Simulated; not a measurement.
## Point defects in MoP

Take a 20-atom supercell of MoP (space group P-6m2, No. 187; a = 3.241 Å, c = 3.195 Å) at its relaxed geometry as the base.

One neutral defect a cell, atoms relaxed at fixed cell.

The values are results of plane-wave PAW DFT at the PBE level (unnamed code 420 eV), spin-orbit coupling left out, earlier PAW set, not measurements.

| case | largest displacement of a host atom from its site in the perfect cell | energy gained by relaxation | pressure |
|---|---|---|---|
| perfect supercell | – | – | 0.0 GPa |
| S on a P site, symmetric start | 0.01 Å | 0.00 eV | 0.0 GPa |
| Li interstitial (started 2.03 Å from the nearest host atom) | ? | – | ? |
| P vacancy, symmetric start | 0.08 Å | 0.17 eV | -3.8 GPa |
| Si on a P site, symmetric start | 0.03 Å | 0.06 eV | 1.0 GPa |
| N on a P site, symmetric start | 0.11 Å | 0.43 eV | -6.2 GPa |

### Question
Some entries are withheld; estimate them.

### Answer

- Li interstitial (started 2.03 Å from the nearest host atom), largest displacement of a host atom from its site in the perfect cell: 0.15 Å
- Li interstitial (started 2.03 Å from the nearest host atom), pressure: 5.8 GPa

In so small a cell the defect repeats every few ångströms: this is an ordered compound, not a dilute defect. A symmetric start means that the host atoms began on their ideal sites; the supercell's shape leaves these defects no symmetry (P1). The Li interstitial started slightly shaken. The final runs are not spin-polarised. An odd electron count without spin: Mo10P9S, LiMo10P10, Mo10P9 and Mo10SiP9.
